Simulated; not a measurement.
C on the O site (C_O) in HfSiO4 (I4_1/amd) (start: the O site; 96-site cell, 2×2×2 shifted sampling), Si-rich (Δμ(O) = -4.22 eV, Δμ(C) = -0.41 eV, bounded by monoclinic HfO2, 6H silicon carbide; only phases computed here count, gases as isolated molecules at 0 K). Calculation: PBE, PAW (plane waves to 420 eV). In charge state −2 (not spin-polarised) the formation energy is 10.38 eV with the Fermi level at the valence-band maximum; take the Fermi level 3.40 eV above it, where this charge is the stable one. The crystal has 6.02 × 10^22 O sites per cm³. Reference phases: graphite, O2 molecule in a box.

Problem. Estimate the equilibrium concentration at 1100 K in the dilute limit, leaving out vibrational entropy and degeneracy.

Solution. E_f = 10.38 + (−2)(3.4) = 3.58 eV; kT = 0.0948 eV; c = N exp(−E_f / kT) = 6.02 × 10^22 × exp(−37.8) ≈ 2 × 10^6 cm^-3. An error of 0.2 eV in E_f moves this by a factor of 8.
